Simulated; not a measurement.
Functionals compared on O on the 1x1 (001) surface of tetragonal WSi2 (cut with top plane Si), one in a 2x2 cell, started at the site 'bridge Si-Si (span 3.2 Å)', in the program (plane waves, PAW). The structure was relaxed with PBE; the other rows are single points on it, each with its references at the same level. Cutoff 420 eV (500 eV for r2SCAN).

Set-up: 25 atoms, 6.4 Å thick at the start under the adsorbate (thin: gaps and levels are the slab's own); mesh 5x5x1; 0.1 eV smearing; dipole correction on; 12 atoms held, the rest relaxed; start symmetry kept, larger cells not searched; no spin, no spin-orbit, no U, no dispersion correction. At the end it is bonded to 2 Si. In PBE it is, or lies within 0.03 eV of, the lowest of the starts that converged. These notes are the PBE run's. Adsorption energies are against ½ O2(g). A negative adsorption energy means that the adsorbate is more stable on the surface than in its reference.

```tsv
functional	adsorption energy (eV)	work function of the top face (eV)	change of the work function (eV)	rough cost of the single point
PBE	-2.75	4.79	0.31	–
RPBE	?	?	?	very roughly 2.4 core-minutes
r2SCAN	-2.80	4.86	0.27	about 5 core-minutes (a rough figure)
```

Complete the blanks.


- RPBE, adsorption energy (eV): -2.58
- RPBE, work function of the top face (eV): 4.70
- RPBE, change of the work function (eV): 0.29

The program is a first-principles code.
